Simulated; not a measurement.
Input:

End structure of the (100) surface of zinc-blende AlAs in its 1x1 cell (cut with top plane Al, bottom plane Al), relaxed from an ideal cut (the real face may reconstruct), outermost plane spacing 1.43 Å in the ideal cut (one of several cuts of this face), with 1 Al a cell over the bulk's ratio:

```xyz
9
Lattice="4.0507 0.0000 0.0000 0.0000 4.0507 0.0000 0.0000 0.0000 27.5000" Properties=species:S:1:pos:R:3 pbc="T T T"
Al     2.0254     2.0254     7.9135
As     2.0254     0.0000     9.4394
Al     0.0000     0.0000    10.8876
As     0.0000     2.0254    12.3157
Al     2.0254     2.0254    13.7500
As     2.0254     0.0000    15.1843
Al     0.0000     0.0000    16.6124
As     0.0000     2.0254    18.0606
Al     2.0254     2.0254    19.5865
```

Slab: 9 atoms, Al5As4, 11.5 Å thick at the start; k 6x6x1, smearing 0.025 eV, dipole-corrected; all atoms relaxed; held to the start's symmetry, so lower structures may exist; spin-polarised from one start with parallel moments (other orders not tried), ending with about 0.4 μB a cell, a value that depends on the mesh; orders that need a larger cell were not tried, no spin-orbit, no U. The slab shows no gap on its mesh.

Problem. What ionisation potential (bulk valence edge below the top vacuum level) does PBE run with an electronic-structure code give?

Solution. 5.41 eV

Problem. Predict the work function of the top face from PBE.

Solution. 4.80 eV
